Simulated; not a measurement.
Starting geometry of a relaxation of a model of amorphous As$_{28}$Se$_{42}$, as an ab initio quench left it, thermal displacements included (the thermostat lags, so the frame can be far hotter than the set 300 K). It is a model cell: composition and starting density were chosen by hand, and all elements were melted together.

```yaml
crystal:
  lattice:
    - [12.52040, 0.00000, 0.00000]
    - [0.00000, 12.52040, 0.00000]
    - [0.00000, 0.00000, 12.52040]
  atoms:
    - { symbol: As, position: [0.32832, 0.37173, 0.05775] }
    - { symbol: As, position: [0.63128, 0.11564, 0.59698] }
    - { symbol: As, position: [0.24175, 0.26109, 0.54846] }
    - { symbol: As, position: [0.25719, 0.00097, 0.85238] }
    - { symbol: As, position: [0.30213, 0.81589, 0.60019] }
    - { symbol: As, position: [0.82707, 0.70824, 0.50161] }
    - { symbol: As, position: [0.87028, 0.38350, 0.16853] }
    - { symbol: As, position: [0.84570, 0.99362, 0.91345] }
    - { symbol: As, position: [0.55087, 0.34693, 0.39487] }
    - { symbol: As, position: [0.63746, 0.24968, 0.06485] }
    - { symbol: As, position: [0.11970, 0.63119, 0.04981] }
    - { symbol: As, position: [0.52337, 0.50982, 0.88399] }
    - { symbol: As, position: [0.80039, 0.72253, 0.92850] }
    - { symbol: As, position: [0.23341, 0.38265, 0.70190] }
    - { symbol: As, position: [0.81842, 0.29449, 0.97952] }
    - { symbol: As, position: [0.75433, 0.53475, 0.11851] }
    - { symbol: As, position: [0.56965, 0.96734, 0.15366] }
    - { symbol: As, position: [0.84377, 0.30578, 0.57792] }
    - { symbol: As, position: [0.25665, 0.38012, 0.37887] }
    - { symbol: As, position: [0.68729, 0.42911, 0.65479] }
    - { symbol: As, position: [0.67416, 0.48287, 0.46497] }
    - { symbol: As, position: [0.80424, 0.26055, 0.32354] }
    - { symbol: As, position: [0.11089, 0.80018, 0.19724] }
    - { symbol: As, position: [0.00381, 0.24938, 0.34530] }
    - { symbol: As, position: [0.60721, 0.71469, 0.69385] }
    - { symbol: As, position: [0.76489, 0.89649, 0.51773] }
    - { symbol: As, position: [0.39708, 0.84513, 0.31102] }
    - { symbol: As, position: [0.05883, 0.82684, 0.81379] }
    - { symbol: Se, position: [0.59940, 0.74584, 0.89370] }
    - { symbol: Se, position: [0.80306, 0.48177, 0.93603] }
    - { symbol: Se, position: [0.31284, 0.81945, 0.80271] }
    - { symbol: Se, position: [0.86050, 0.85117, 0.77977] }
    - { symbol: Se, position: [0.07315, 0.32169, 0.80217] }
    - { symbol: Se, position: [0.10607, 0.20385, 0.01134] }
    - { symbol: Se, position: [0.81353, 0.87048, 0.05848] }
    - { symbol: Se, position: [0.63393, 0.82016, 0.25951] }
    - { symbol: Se, position: [0.02512, 0.63977, 0.88317] }
    - { symbol: Se, position: [0.05146, 0.21979, 0.53847] }
    - { symbol: Se, position: [0.62851, 0.66109, 0.45030] }
    - { symbol: Se, position: [0.47532, 0.56813, 0.70257] }
    - { symbol: Se, position: [0.25279, 0.00621, 0.58051] }
    - { symbol: Se, position: [0.31595, 0.02026, 0.34769] }
    - { symbol: Se, position: [0.18577, 0.55484, 0.62041] }
    - { symbol: Se, position: [0.95644, 0.94079, 0.51218] }
    - { symbol: Se, position: [0.41591, 0.48584, 0.40978] }
    - { symbol: Se, position: [0.33800, 0.54213, 0.96261] }
    - { symbol: Se, position: [0.92042, 0.42473, 0.72649] }
    - { symbol: Se, position: [0.10981, 0.95148, 0.96783] }
    - { symbol: Se, position: [0.12409, 0.03432, 0.72398] }
    - { symbol: Se, position: [0.35805, 0.23462, 0.91934] }
    - { symbol: Se, position: [0.79546, 0.60875, 0.67973] }
    - { symbol: Se, position: [0.76059, 0.13437, 0.18606] }
    - { symbol: Se, position: [0.81352, 0.87136, 0.32676] }
    - { symbol: Se, position: [0.13284, 0.50474, 0.44451] }
    - { symbol: Se, position: [0.59448, 0.42211, 0.14441] }
    - { symbol: Se, position: [0.02826, 0.77970, 0.57266] }
    - { symbol: Se, position: [0.49662, 0.09412, 0.29856] }
    - { symbol: Se, position: [0.64428, 0.03431, 0.89988] }
    - { symbol: Se, position: [0.48104, 0.85419, 0.53904] }
    - { symbol: Se, position: [0.22969, 0.74441, 0.33890] }
    - { symbol: Se, position: [0.98780, 0.64559, 0.19429] }
    - { symbol: Se, position: [0.52957, 0.31013, 0.86934] }
    - { symbol: Se, position: [0.85884, 0.48247, 0.41027] }
    - { symbol: Se, position: [0.58158, 0.98821, 0.72776] }
    - { symbol: Se, position: [0.12683, 0.38470, 0.08389] }
    - { symbol: Se, position: [0.17241, 0.10225, 0.16220] }
    - { symbol: Se, position: [0.41253, 0.86445, 0.11608] }
    - { symbol: Se, position: [0.78928, 0.16837, 0.70116] }
    - { symbol: Se, position: [0.53087, 0.29409, 0.59243] }
    - { symbol: Se, position: [0.01698, 0.07593, 0.25312] }
```

Computed with PBE-D3(BJ), scalar-relativistic without spin-orbit coupling, PAW (unnamed code default set, large-core Se) (plane waves to 420 eV). Sampling: one k-point at (1/4, 1/4, 1/4); Fermi-Dirac width 0.05 eV; no spin polarisation. The cell may change its volume, not its shape.

Bonds are counted up to As-As 2.76 Å, As-Se 2.70 Å, Se-Se 2.62 Å.

### Question
What does the relaxation do?

### Answer
The energy falls by 51 meV/atom in 19 steps, and the largest force component goes from 1.33 to 0.016 eV/Å. The run converged. The volume changes by -5.8 %, to 1849.5 Å³ (the energy change holds a step of up to some meV/atom where a fresh plane-wave basis is taken at the new cell). Stress components of up to 0.5 GPa stay. Mean coordination at one set of cut-offs (metal atoms count anions alone where O, N, F or Cl are present): As 2.93 to 2.96, Se 1.95 to 1.93. A later run seeded with moments lost them.

### Question
Which 12 atoms move most, and how (Å, apart from the cell's own change and a common shift)?

### Answer

| atom | dx | dy | dz |
|---|---|---|---|
| Se70 | 0.50 | -0.27 | 0.19 |
| As12 | 0.00 | 0.50 | 0.13 |
| As14 | 0.31 | -0.06 | -0.36 |
| Se66 | 0.46 | 0.14 | 0.04 |
| As10 | -0.41 | 0.16 | -0.19 |
| Se33 | 0.34 | -0.09 | -0.32 |
| As3 | 0.04 | -0.15 | -0.42 |
| As8 | -0.21 | 0.33 | 0.21 |
| Se56 | 0.15 | -0.39 | 0.12 |
| Se52 | 0.19 | -0.29 | -0.26 |
| As1 | -0.07 | 0.42 | 0.03 |
| Se68 | -0.12 | 0.09 | 0.40 |
